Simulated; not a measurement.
The reference is SiC in the wurtzite structure (space group P6_3mc, No. 186; a = 3.056 Å, c = 5.016 Å). Axes: x lies along a and z along c of the hexagonal cell.

Computed with LDA (PAW; 420 eV plane waves; no spin-orbit coupling).

Strains are applied to the cell and any free atomic positions relax.

One change was made to it. Results:

| quantity | base | after |
|---|---|---|
| smallest direct gap | 3.92 eV | 3.92 eV |
| band gap | 2.13 eV | 2.13 eV |
| valence-band top at Γ (three highest levels, from the VBM) | 0.00, 0.00, -0.11 eV | 0.00, -0.01, -0.12 eV |

Question: Which change produced these results?
(A) tensor shear ε_xz = +1.67 %
(B) tensor shear ε_xz = +2.00 %
(C) tensor shear ε_xz = +0.33 %
(D) tensor shear ε_xz = +1.33 %

Answer: C, tensor shear ε_xz = +0.33 %. For comparison, the band gap in the other runs: tensor shear ε_xz = +2.00 % gives 2.03 eV; tensor shear ε_xz = +1.33 % gives 2.07 eV; tensor shear ε_xz = +1.67 % gives 2.05 eV.

No phonon test of stability was made.
